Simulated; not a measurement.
GaAs (R3m), r2SCAN with spin-orbit coupling, rigid bands: Condition of this run: biaxial stress in (111) of -2.4 GPa (compression positive) (the target of the relaxation). band gap 0.61 eV, N_c = 2.43e17 cm⁻³ and N_v = 4.10e18 cm⁻³ at 300 K, direction-averaged conductivity masses of 0.0496 mₑ (electrons) and 0.249 mₑ (holes). Take k_BT = 0.02585 eV.

Task: What thermal injection velocity √(2k_BT/πm) limits a ballistic channel?

Result: 2.42e7 cm/s for electrons and 1.08e7 cm/s for holes, a ratio of √(m_h/m_e) = 2.24, for dilute carriers and averaged masses. Under this strain holes are much lighter along [111] than in the (111) plane, so their velocity depends on the channel's direction.

Task: A film of it is 8 nm thick. Estimate the confinement energies in an infinite well.

Result: ħ²π²/(2m t²) = 0.376 eV·nm²/(m/mₑ × t²) gives 118 meV for electrons and 23.6 meV for holes, so the gap would widen to about 0.75 eV. Finite barriers and nonparabolic bands lower this. The mass along the film's normal counts, not this average, so for holes in a (111) film the shift is larger than estimated here.

Task: Find the intrinsic carrier density and the intrinsic Fermi level.

Result: n_i = √(N_c N_v) exp(−E_g/2k_BT) = 9.98e17 × exp(−11.80) = 7.5e12 cm⁻³. The level lies (k_BT/2) ln(N_v/N_c) = 37 meV from mid-gap (positive towards the conduction band). Each 0.1 eV added to the gap lowers n_i by a factor of 6.9.

Rigid, parabolic bands with the computed gap, which r2SCAN puts too low in GaAs, so that n_i comes out too high; masses take one relaxation time for all states. Geometry: cell and atoms relaxed with PBEsol.
